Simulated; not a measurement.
A computed series for KBr: response to strain

Start from KBr in the rock salt structure (space group Fm-3m, No. 225).

```
CELL_PARAMETERS angstrom
      0.00000     3.35273     3.35273
      3.35273     0.00000     3.35273
      3.35273     3.35273     0.00000
ATOMIC_POSITIONS crystal
  K  0.00000 0.00000 0.00000
  Br 0.50000 0.50000 0.50000
```

Cartesian axes are those of the cell as printed.

Strains are applied to the cell and any free atomic positions relax; under biaxial strain the out-of-plane vector relaxes too.

Computed with PBE, scalar-relativistic without spin-orbit coupling.

Candidates:
(a) biaxial strain −2.50 %, plane normal [001], relaxed out of plane
(b) biaxial strain +0.50 %, plane normal [001], relaxed out of plane
(c) biaxial strain −1.00 %, plane normal [001], relaxed out of plane
(d) biaxial strain −1.50 %, plane normal [001], relaxed out of plane

Notes on the quantities. energy relative to the base: free energy F.

**Question.** Order them by energy relative to the base, lowest first.

**Answer.** (b) biaxial strain +0.50 %, plane normal [001], relaxed out of plane (+0.2 meV/atom), (c) biaxial strain −1.00 %, plane normal [001], relaxed out of plane (+0.8 meV/atom), (d) biaxial strain −1.50 %, plane normal [001], relaxed out of plane (+1.9 meV/atom), (a) biaxial strain −2.50 %, plane normal [001], relaxed out of plane (+5.5 meV/atom)

No phonon test of stability was made.
